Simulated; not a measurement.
## What uniaxial stress, 5 GPa compression along x does to BN

Base system: BN in the h-BN type structure (space group P6_3/mmc, No. 194; a = 2.506 Å, c = 6.616 Å; layered, stacked along the Cartesian z axis). Axes: x lies along a and z along c of the hexagonal cell.

Perturbation: uniaxial stress, 5 GPa compression along x; all other stress components relax to zero.

Level of theory: DFT with PBE-D3(BJ), PAW potentials and a 420 eV plane-wave cutoff, without spin-orbit coupling, earlier PAW set. k-mesh 15×15×5 (Γ-centred); smearing 0.05 eV (Fermi–Dirac).

| quantity | base | changed | shift |
|---|---|---|---|
| volume per atom | 8.99 Å³ | 8.95 Å³ | -0.04 Å³ |
| energy relative to the base (free energy F) | 0 meV/atom | +0.8 meV/atom | +0.8 meV/atom |
| band gap | 4.24 eV | 4.22 eV | -0.02 eV |
| gap character | – | indirect, k = (0.400, 0.267, 0) in the run's primitive reciprocal basis → Y | – |
| smallest direct gap | 4.64 eV | 4.65 eV | +0.017 eV |
| electron mass | – | 2.0 mₑ along x, 0.26 mₑ along y, 3.0 mₑ along z (at M) | – |
| strain response (xx, yy, zz) | – | (−0.59, +0.13, −0.04) % | – |
| secant Young's modulus along x | – | 850 GPa | – |
| mean lateral Poisson ratio | – | 0.08 | – |

Final structure:

```yaml
crystal:
  lattice:
    - [2.49099, 0.00000, 0.00000]
    - [-1.24549, 2.17301, 0.00000]
    - [0.00000, 0.00000, 6.61344]
  atoms:
    - { symbol: B, position: [0.33227, 0.66454, 0.25000] }
    - { symbol: B, position: [0.66773, 0.33546, 0.75000] }
    - { symbol: N, position: [0.33490, 0.66981, 0.75000] }
    - { symbol: N, position: [0.66510, 0.33019, 0.25000] }
```

Effective masses come from finite differences of ±0.01 Å⁻¹. Beyond what the load breaks, stability against distortions was not tested. k-point labels follow each cell's own Brillouin zone.
